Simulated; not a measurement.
## What biaxial strain +0.97 %, plane normal [001], relaxed out of plane does to SnSe2

Consider SnSe2 in the CdI2 type structure (space group P-3m1, No. 164; a = 3.840 Å, c = 6.006 Å; layered, stacked along the Cartesian z axis). Axes: x lies along a and z along c of the hexagonal cell.

The change: tensile biaxial strain of 0.97 % in the plane normal to [001], as in epitaxy on a mismatched substrate; the out-of-plane cell vector and the atoms relax.

The values are results of Kohn–Sham DFT with the PBE-D3(BJ) functional, run with PAW and 420 eV plane waves, no spin-orbit coupling, not measurements. Settings: 10×10×6 k-points, 0.05 eV Fermi–Dirac smearing.

- Volume per atom: 25.76 Å³ (base 25.57 Å³)
- Space group: P-3m1 (No. 164) (base P-3m1 (No. 164))
- Shortest interatomic distance: 2.741 Å (base 2.730 Å)
- Band gap: 0.27 eV (base 0.36 eV)
- Gap character: indirect, K–Γ (79 % along) → k = (0, 0.400, -1/3) in the run's primitive reciprocal basis (base indirect, K–Γ (79 % along) → k = (0, 0.400, 1/3) in the run's primitive reciprocal basis); the two runs' crystals are oriented differently, so the two k-points of the conduction-band minimum are equivalent by symmetry and the strain does not move it on this mesh
- Width of the top valence band: 2.06 eV (base 1.99 eV)
- Out-of-plane strain: -1.17 %
- Ratio −ε⊥/ε∥: 1.21
- Mean in-plane stress (compression positive): -1.0 GPa

Whether these cells are dynamically stable was not tested. A zero or small gap of SnSe2 under biaxial strain +0.97 %, plane normal [001], relaxed out of plane can be the functional's error rather than a property of the material.
